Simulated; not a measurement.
Data:

End structure of H on the 1x1 (111) surface of fcc Cu, one in a 1x1 cell, started at the site 'hollow Cu-Cu-Cu over Cu at depth 4.1 Å':

```xyz
5
Lattice="2.5668 0.0000 0.0000 -1.2834 2.2229 0.0000 0.0000 0.0000 25.5000" Properties=species:S:1:pos:R:3 pbc="T T T"
Cu     0.0000     1.4819     9.6433
Cu     1.2834     0.7410    11.7147
Cu     0.0000     0.0000    13.8022
Cu     0.0000     1.4819    15.9858
H      1.2834     0.7410    16.8259
```

Set-up: 5 atoms, 6.2 Å thick at the start under the adsorbate (thin: gaps and levels are the slab's own); mesh 12x12x1; 0.1 eV smearing; dipole correction on; 2 atoms held, the rest relaxed; start symmetry kept, larger cells not searched; no spin, no spin-orbit, no U, no dispersion correction. At the end it is bonded to 3 Cu. In PBE it is, or lies within 0.03 eV of, the lowest of the starts that converged.

A negative adsorption energy means that the adsorbate is more stable on the surface than in its reference.

Question: What is the computed change of the step from the bottom to the top vacuum level, against the clean slab (PBE)?

Answer: -0.029 eV

Question: What adsorption energy against ½ H2(g) does PBE give?

Answer: -2.25 kcal/mol

Question: What is the computed work function of the top face (PBE)?

Answer: 4.84 eV
